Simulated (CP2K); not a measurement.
# A short convergence ladder for TiSe2 (P-3m1, 3 atoms in the cell)

```xyz
3
Lattice="3.5294 0.0000 0.0000 -1.7647 3.0565 0.0000 0.0000 0.0000 5.9920" Properties=species:S:1:pos:R:3 pbc="T T T"
Ti     0.0000     0.0000     0.0000
Se     0.0000     2.0377     1.5280
Se     1.7647     1.0188     4.4640
```

Base method: PBE, GPW, DZVP-MOLOPT-SR-GTH basis, GTH-PBE potentials (GTH_POTENTIALS) (CP2K 2026.2).

Base settings: CUTOFF = 600 Ry; REL_CUTOFF = 50 Ry; SMEAR/METHOD = FERMI_DIRAC; ELECTRONIC_TEMPERATURE = 1160.45 K; KPOINTS/SCHEME = MONKHORST-PACK 5 5 3; XC_FUNCTIONAL = PBE; Ti/BASIS_SET = DZVP-MOLOPT-SR-GTH-q12; Ti/POTENTIAL = GTH-PBE-q12; Se/BASIS_SET = DZVP-MOLOPT-SR-GTH-q6; Se/POTENTIAL = GTH-PBE-q6.

Core times come from one kind of shared machine, to one figure; runs under 30 s give none.

**The size of a vacancy's supercell**

On TiSe2 (P-3m1, 3 atoms in the cell), and larger cells.

Steps: 1 x 1 x 1 supercell, one Se atom taken out, nothing relaxed; 2 x 1 x 1 supercell, one Se atom taken out, nothing relaxed; 2 x 2 x 1 supercell, one Se atom taken out, nothing relaxed. The mesh is thinned roughly in proportion. The cell grows only in the plane of the layers, so along c the vacancy's images stay one lattice constant apart.

Only quantities that move along the ladder and can be compared are tabulated.

```csv
atoms,energy of the cell with the vacancy less the whole one (holds the removed atom on the program's zero: only its change counts) (eV),core time / last (rough)
3,259.745,0.3
6,259.357,0.6
12,259.179,1
```

Smallest size that holds the energy of the cell with the vacancy less the whole one (holds the removed atom on the program's zero: only its change counts) within 0.1 eV: not settled: the last two steps still differ by 0.18 eV, over half the tolerance, so the ladder does not show it.

On the base run: the starting cell has typed, rounded lattice constants, without a prior relaxation at this level. Its lattice was rescaled by up to half a per cent. Spin polarisation is off, so a magnetic state, if there is one, cannot be reached. Values carry the incompleteness of an atom-centred basis. Without a gap this mesh is coarse (it stands for a supercell whose shortest vector is 18 Å).
